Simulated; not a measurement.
Ba: response to strain

The reference is Ba in the bcc (W type) structure (space group Im-3m, No. 229; a = 4.882 Å; relaxed with 0.1 eV smearing).

Strains are applied to the cell and any free atomic positions relax.

Level of theory: PBEsol, no spin-orbit coupling.

Notes on the quantities. energy relative to the base: free energy F.

```json
[
 {"case": "base", "volume per atom": "58.17 Å³", "pressure": "0.0 GPa", "energy relative to the base": "0 meV/atom"},
 {"case": "isotropic strain −2.50 %", "volume per atom": "53.92 Å³", "pressure": "0.8 GPa", "energy relative to the base": "+9.9 meV/atom"},
 {"case": "isotropic strain −2.00 %", "volume per atom": "54.75 Å³", "pressure": "0.6 GPa", "energy relative to the base": "+6.3 meV/atom"},
 {"case": "isotropic strain −1.50 %", "volume per atom": "55.60 Å³", "pressure": "0.4 GPa", "energy relative to the base": "+3.6 meV/atom"},
 {"case": "isotropic strain −1.00 %", "volume per atom": "56.45 Å³", "pressure": "0.3 GPa", "energy relative to the base": "+1.6 meV/atom"},
 {"case": "isotropic strain −0.50 %", "volume per atom": "57.31 Å³", "pressure": "0.1 GPa", "energy relative to the base": "+0.4 meV/atom"},
 {"case": "isotropic strain +1.00 %", "volume per atom": "59.94 Å³", "pressure": "-0.3 GPa", "energy relative to the base": "+1.4 meV/atom"},
 {"case": "isotropic strain +1.50 %", "volume per atom": "60.83 Å³", "pressure": "-0.4 GPa", "energy relative to the base": "+3.1 meV/atom"},
 {"case": "isotropic strain +2.00 %", "volume per atom": "61.74 Å³", "pressure": "-0.5 GPa", "energy relative to the base": "+5.6 meV/atom"},
 {"case": "isotropic strain +2.50 %", "volume per atom": "62.65 Å³", "pressure": "-0.6 GPa", "energy relative to the base": "+8.7 meV/atom"}
]
```

Stability against distortions was not tested.
